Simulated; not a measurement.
BaMg2Sb2 is modelled in the trigonal space group P-3m1 (No. 164), Pearson symbol hP5. Conventional cell: a = 4.7574 Å, b = 4.7574 Å, c = 8.0559 Å, α = 90.00°, β = 90.00°, γ = 120.00°. Ba on 1a is surrounded by 6 Sb at 3.478 Å (octahedral). Mg on 2d is surrounded by 4 Sb at 2.887–2.898 Å (tetrahedral). Sb on 2d sees 4 Mg at 2.887–2.898 Å and 3 Ba at 3.478 Å. (Neighbours: up to the widest gap in distance over summed covalent radii, below 1.35, at either atom; cation-cation and far metal-metal contacts left out.)

The cell is a database entry relaxed within its symmetry; it need not be the phase found at ambient conditions. Spin-orbit coupling is not included. Unless called populations, κ holds the coherence term between modes besides the Boltzmann populations.

### Question
Estimate the lattice thermal conductivity at 300 K from the linearised phonon Boltzmann equation (three-phonon plus isotope scattering), the program, PBEsol functional, plane-wave PAW (third-order constants from a 20-atom supercell out to 3.8 Å, harmonic mesh 4×4×2, k mesh 8×8×4, scattering mesh 13×13×7).

### Answer
κ in the basal plane = 9.1 W/(m K); κ along c = 8.6 W/(m K). Four-phonon, boundary and defect scattering are left out; adding them would lower the computed value.

The PAW data sets were generated under PBE and serve the other functionals too.
